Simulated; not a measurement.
End structure of OH on the 1x1 (100) surface of rock-salt MgO (cut with top plane Mg + O), one in a 2x2 cell, started at the site 'top O':

```yaml
crystal:
  lattice:
    - [6.01553, 0.00000, 0.00000]
    - [0.00000, 6.01553, 0.00000]
    - [0.00000, 0.00000, 25.50000]
  atoms:
    - { symbol: Mg, position: [0.25000, 0.25000, 0.37584] }
    - { symbol: Mg, position: [0.25000, 0.75000, 0.37584] }
    - { symbol: Mg, position: [0.75000, 0.25000, 0.37584] }
    - { symbol: Mg, position: [0.75000, 0.75000, 0.37584] }
    - { symbol: O, position: [0.00000, 0.00000, 0.37390] }
    - { symbol: O, position: [0.00000, 0.50000, 0.37390] }
    - { symbol: O, position: [0.50000, 0.00000, 0.37390] }
    - { symbol: O, position: [0.50000, 0.50000, 0.37390] }
    - { symbol: Mg, position: [0.00000, 0.00000, 0.45809] }
    - { symbol: Mg, position: [0.00000, 0.50000, 0.45809] }
    - { symbol: Mg, position: [0.50000, 0.00000, 0.45809] }
    - { symbol: Mg, position: [0.50000, 0.50000, 0.45809] }
    - { symbol: O, position: [0.25000, 0.25000, 0.45846] }
    - { symbol: O, position: [0.25000, 0.75000, 0.45846] }
    - { symbol: O, position: [0.75000, 0.25000, 0.45846] }
    - { symbol: O, position: [0.75000, 0.75000, 0.45846] }
    - { symbol: Mg, position: [0.24694, 0.25000, 0.54002] }
    - { symbol: Mg, position: [0.24734, 0.75000, 0.54293] }
    - { symbol: Mg, position: [0.75175, 0.25000, 0.54220] }
    - { symbol: Mg, position: [0.75534, 0.75000, 0.54218] }
    - { symbol: O, position: [0.00148, 0.00043, 0.54219] }
    - { symbol: O, position: [0.00148, 0.49957, 0.54219] }
    - { symbol: O, position: [0.49879, 0.99881, 0.54138] }
    - { symbol: O, position: [0.49879, 0.50118, 0.54138] }
    - { symbol: Mg, position: [0.99832, 0.00268, 0.62971] }
    - { symbol: Mg, position: [0.99832, 0.49732, 0.62971] }
    - { symbol: Mg, position: [0.50829, 0.99421, 0.62330] }
    - { symbol: Mg, position: [0.50829, 0.50579, 0.62330] }
    - { symbol: O, position: [0.26945, 0.25000, 0.62347] }
    - { symbol: O, position: [0.25361, 0.75000, 0.62744] }
    - { symbol: O, position: [0.74204, 0.25000, 0.62285] }
    - { symbol: O, position: [0.75317, 0.75000, 0.62705] }
    - { symbol: O, position: [0.05830, 0.25000, 0.69379] }
    - { symbol: H, position: [0.19025, 0.25000, 0.71591] }
```

Slab: 34 atoms, 6.4 Å thick at the start under the adsorbate (thin: gaps and levels are the slab's own); k 3x3x1, smearing 0.01 eV, dipole-corrected; single point; on the structure that PBE left under its start's symmetry; spin-polarised, ending with about 1.0 μB a cell; orders that need a larger cell were not tried, no spin-orbit, no U, no dispersion correction. The program's check for a lower electronic state was not made.

A negative adsorption energy means that the adsorbate is more stable on the surface than in its reference.

Give the change of the step from the bottom to the top vacuum level, against the clean slab at the level HSE06, at the PBE geometry and the start's symmetry.

0.032 eV

Estimate the adsorption energy against H2O(g) − ½ H2(g) at the same level that HSE06, at the PBE geometry and the start's symmetry returns for this input.

2.19 eV
